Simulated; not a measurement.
## rock-salt MoN (0 0 1) on rock-salt MgO (0 0 1) (film strained to the substrate, started from cuts of the bulks and a machine-learned relaxation; slabs Mg8O8 and Mo6N6, both stoichiometric)

A periodic stack without vacuum, rock-salt MoN (0 0 1) on rock-salt MgO (0 0 1) (film strained to the substrate, started from cuts of the bulks and a machine-learned relaxation; slabs Mg8O8 and Mo6N6, both stoichiometric): substrate slab Mg8O8, film Mo6N6, surface cells [[1, 0], [1, 1]] and [[1, 0], [1, 1]], film strained by -1.9 and -1.9 %, outermost planes MgO/MgO and MoN/MoN as cut, which need not be the usual terminations. Rock-salt is not the stable form of MoN, which is hexagonal.

The start was prepared with a machine-learned potential, and the result is one local minimum, with the in-plane cell held and forces under 0.04 eV/Å; the film can end far from its bulk form.

Calculation: PBE (plane waves to 420 eV, PAW). Spin–orbit coupling is left out; the runs are not spin-polarised; PBE gaps are too small against experiment. Its k-point mesh 10×10×1, Fermi–Dirac width 0.05 eV.

The interface area comes out as 9.1 Å² and the period is 30.42 Å. The heights between the nearest atoms of the two slabs at the two interfaces is 2.11 and 2.12 Å. The Mg–Mo contacts across the interfaces within 1.22 times the sum of covalent radii is 8, mean 3.21 Å and the Mg–N contacts across the interfaces within 1.22 times the sum of covalent radii is 2, mean 2.13 Å. The Mo–O contacts across the interfaces within 1.22 times the sum of covalent radii is 2, mean 2.40 Å. The hole barrier (PBE) is 3.75 eV and the electron barrier (PBE) comes out as 0.72 eV.

```yaml
crystal:
  lattice:
    - [3.00773, -0.00031, 0.01374]
    - [0.00005, 3.00826, 0.07084]
    - [0.14203, 1.73675, 30.47351]
  atoms:
    - { symbol: Mg, position: [0.06757, 0.02852, 0.10670] }
    - { symbol: Mg, position: [0.57350, 0.58531, 0.03664] }
    - { symbol: Mg, position: [0.05433, 0.91487, 0.24666] }
    - { symbol: Mg, position: [0.56099, 0.47170, 0.17670] }
    - { symbol: Mg, position: [0.04096, 0.80103, 0.38658] }
    - { symbol: Mg, position: [0.54764, 0.35797, 0.31662] }
    - { symbol: Mg, position: [0.02754, 0.68619, 0.52663] }
    - { symbol: Mg, position: [0.53424, 0.24402, 0.45658] }
    - { symbol: O, position: [0.56760, 0.52848, 0.10672] }
    - { symbol: O, position: [0.07387, 0.08557, 0.03633] }
    - { symbol: O, position: [0.55434, 0.41485, 0.24667] }
    - { symbol: O, position: [0.06099, 0.97169, 0.17670] }
    - { symbol: O, position: [0.54097, 0.30099, 0.38661] }
    - { symbol: O, position: [0.04766, 0.85795, 0.31663] }
    - { symbol: O, position: [0.52755, 0.18608, 0.52696] }
    - { symbol: O, position: [0.03427, 0.74400, 0.45658] }
    - { symbol: Mo, position: [0.01351, 0.44987, 0.66630] }
    - { symbol: Mo, position: [0.52007, 0.13019, 0.60565] }
    - { symbol: Mo, position: [0.99838, 0.25032, 0.81233] }
    - { symbol: Mo, position: [0.50502, 0.91910, 0.75140] }
    - { symbol: Mo, position: [0.08862, 0.14865, 0.95748] }
    - { symbol: Mo, position: [0.46735, 0.69927, 0.89688] }
    - { symbol: N, position: [0.51248, 0.96047, 0.67641] }
    - { symbol: N, position: [0.02078, 0.61898, 0.59647] }
    - { symbol: N, position: [0.49716, 0.76141, 0.82313] }
    - { symbol: N, position: [0.00562, 0.40582, 0.74013] }
    - { symbol: N, position: [0.56961, 0.64075, 0.96678] }
    - { symbol: N, position: [0.98737, 0.20734, 0.88660] }
```
